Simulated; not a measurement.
Take Sc in the hcp (Mg type) structure (space group P6_3/mmc, No. 194; a = 3.3179 Å, c = 5.1860 Å; relaxed with 0.1 eV smearing) as the base. Axes: x lies along a and z along c of the hexagonal cell.

(Cell as relaxed with PBE.)

Levels (PAW): PBE (420 eV, no SOC); PBEsol (420 eV, no SOC).

Each level relaxes its own structure.

```
base                        PBE      PBEsol
-------------------  ----------  ----------
volume per atom        24.72 Å³    23.71 Å³
lattice parameter a  6.270 bohr  6.190 bohr
band gap                   zero        zero
```

The change: uniaxial stress, 5 GPa compression along x, with the cell and atoms free to relax against it.

| quantity | PBE | PBEsol |
|---|---|---|
| energy relative to the base (free energy F) | +21 meV/atom | (withheld) |
| shortest interatomic distance | 5.919 bohr | (withheld) |
| band gap | zero | (withheld) |

Q: Predict the PBEsol column.

A: 
- energy relative to the base (free energy F), PBEsol: +20 meV/atom
- shortest interatomic distance, PBEsol: 5.858 bohr
- band gap, PBEsol: zero

PBE's energy relative to the base lies 1.7 meV/atom above PBEsol's; PBE's shortest interatomic distance lies 0.0602 bohr above PBEsol's (1.0 %); the two agree on the band gap. Neither level is exact; PBEsol is the comparison here, not a measurement.

Load acts through the strain it causes; cell and atoms are relaxed under it. Beyond what the load breaks, stability against distortions was not tested. All final runs are without spin polarisation.
